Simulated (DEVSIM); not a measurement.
System: TaN/SiO2/p-InP capacitor, at 300 K.

```
layer (left to right)  material  thickness (nm)  Na (cm⁻³)
---------------------  --------  --------------  ---------
1                          SiO2            25.0          -
2                           InP            1100     3.1e17
```

Metal gate on the left, work function 4.4 eV. Fixed charge at the semiconductor interface 9e11 cm⁻² (in units of +e); interface traps 1.3e10 cm⁻² eV⁻¹, uniform in energy, neutral level at 0.5 of the gap above the valence band.

Constants are typed, rounded textbook-type inputs, not results; the design itself was drawn at random and stands for no fabricated device. Values at 300 K.

| parameter | SiO2 | InP |
|---|---|---|
| gap (eV) | 9 | 1.344 |
| affinity (eV) | 0.9 | 4.38 |
| permittivity | 3.9 | 12.5 |
| Nc (cm⁻³) | - | 5.7e17 |
| Nv (cm⁻³) | - | 1.1e19 |

DEVSIM, 1D Poisson equation in equilibrium, Boltzmann statistics, complete ionisation; no quantum confinement or tunnelling. Metal contacts follow the ideal Schottky-Mott rule: no Fermi-level pinning, no interface dipoles.

Base results: flat-band voltage (V) -2.28; minimum of the low-frequency capacitance (μF/cm²) 0.0751.

**Question.** What follows from this one change: interface trap density 1.3e+10 → 3e+11 cm^-2 eV^-1?

**Answer.** flat-band voltage -2.28 → -2.48 V; minimum of the low-frequency capacitance 0.0751 → 0.0831 μF/cm².

**Question.** What follows from this one change: gate work function 4.4 → 4.25 eV?

**Answer.** flat-band voltage -2.28 → -2.43 V; minimum of the low-frequency capacitance little changed (0.0747 μF/cm²).

**Question.** What follows from this one change: substrate doping 3.1e+17 → 1.6e+17 cm^-3?

**Answer.** flat-band voltage -2.28 → -2.27 V; minimum of the low-frequency capacitance 0.0751 → 0.0646 μF/cm².

**Question.** What follows from this one change: fixed charge 9e+11 → -1.8e+11 cm^-2?

**Answer.** flat-band voltage -2.28 → -1.03 V; minimum of the low-frequency capacitance little changed (0.0752 μF/cm²).
